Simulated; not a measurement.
Antifluorite Be₂C, treated with r²SCAN0 (PAW).

Settings: plane-wave cutoff 600 eV, 10×10×10 k mesh, scalar-relativistic PAW data made under PBE.

Computed at the level's own relaxed cell.

### Question
Give the computed Poisson ratio, Voigt–Reuss–Hill bulk modulus, elastic constant C12, elastic constant C11 and elastic constant C44.

### Answer

Poisson ratio: 0.075
Voigt–Reuss–Hill bulk modulus: 215 GPa
elastic constant C12: 6.20 GPa
elastic constant C11: 631 GPa
elastic constant C44: 222 GPa

Elastic constants are with the ions relaxed.

Static lattice: no zero-point or thermal effects.
